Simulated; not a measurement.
Subject: the energy change on adding 2 H to slab B from H2 (gas). Reaction: cell B + H2 (gas) → cell A. A negative value means that the right-hand side lies lower.

Cell A: a slab of Co (hcp, P6₃/mmc) cut along (0001), 9 atoms, hexagonal cell of 2.49 Å (5.4 Å²), symmetry P-6m2 within 0.02 Å, 13.9 Å thick under 16 Å of vacuum, in-plane vectors held at the crystal's; planes from bottom to top: H | Co × 7 | H; added, foreign or displaced atoms, above the top plane and below the bottom plane: two times H bound to 3 Co at 1.70 Å; against B it holds 2 H more, on a cell with one atom a plane; spin state with PBE: parallel moments, net moment 10.6 μB a cell, k-point mesh 21×21×1.
```yaml
crystal:
  lattice:
    - [2.49334, 0.00000, 0.00000]
    - [1.24667, 2.15930, 0.00000]
    - [0.00000, 0.00000, 29.44013]
  atoms:
    - { symbol: Co, position: [0.00000, 0.00000, 0.29491] }
    - { symbol: Co, position: [0.66667, 0.66667, 0.36292] }
    - { symbol: Co, position: [0.00000, 0.00000, 0.43149] }
    - { symbol: Co, position: [0.66667, 0.66667, 0.50000] }
    - { symbol: Co, position: [0.00000, 0.00000, 0.56851] }
    - { symbol: Co, position: [0.66667, 0.66667, 0.63708] }
    - { symbol: Co, position: [0.00000, 0.00000, 0.70509] }
    - { symbol: H, position: [0.33333, 0.33333, 0.73573] }
    - { symbol: H, position: [0.33333, 0.33333, 0.26427] }
```

Cell B: a slab of Co (hcp, P6₃/mmc) cut along (0001), 7 atoms, hexagonal cell of 2.49 Å (5.4 Å²), symmetry P-6m2 within 0.02 Å, 12.0 Å thick under 16 Å of vacuum, in-plane vectors held at the crystal's; planes from bottom to top: Co × 7; all atoms within 0.5 Å of the crystal's sites, in a cell too small to show a reconstruction; spin state with PBE: parallel moments, net moment 11.5 μB a cell, k-point mesh 21×21×1.
```yaml
crystal:
  lattice:
    - [2.49334, 0.00000, 0.00000]
    - [1.24667, 2.15930, 0.00000]
    - [0.00000, 0.00000, 28.08363]
  atoms:
    - { symbol: Co, position: [0.00000, 0.00000, 0.28591] }
    - { symbol: Co, position: [0.66667, 0.66667, 0.35569] }
    - { symbol: Co, position: [0.00000, 0.00000, 0.42839] }
    - { symbol: Co, position: [0.66667, 0.66667, 0.50000] }
    - { symbol: Co, position: [0.00000, 0.00000, 0.57161] }
    - { symbol: Co, position: [0.66667, 0.66667, 0.64431] }
    - { symbol: Co, position: [0.00000, 0.00000, 0.71409] }
```

Reference: an isolated H2 molecule (singlet) in a box of 11 × 11 × 13 Å.

Computed with an electronic-structure code (plane waves, PAW), its PAW set soft_1, cutoff 420 eV. The structures are at rest with PBE, within the held lattices. Neutral cells; Fermi-Dirac smearing of at most 0.10 eV in the solids, energies taken to zero width. A dispersion term (D3(BJ), or D4 for r2SCAN) was computed beside these levels and is taken off wherever the name lacks it. Space groups of crystals are read within 0.01 Å. No zero-point or thermal terms. No structure search was made; lower ones may exist. No search over spin orders was made beyond those shown. No correction for cell size. Cell A has symmetry P-6m2 within 0.02 Å and got no random move, so less symmetric positions, which may lie lower, weren't tried.

Task: What is the computed value (PBE)?

Result: -0.99 eV, for cell B + H2 (gas) → cell A.

The program is a first-principles code.
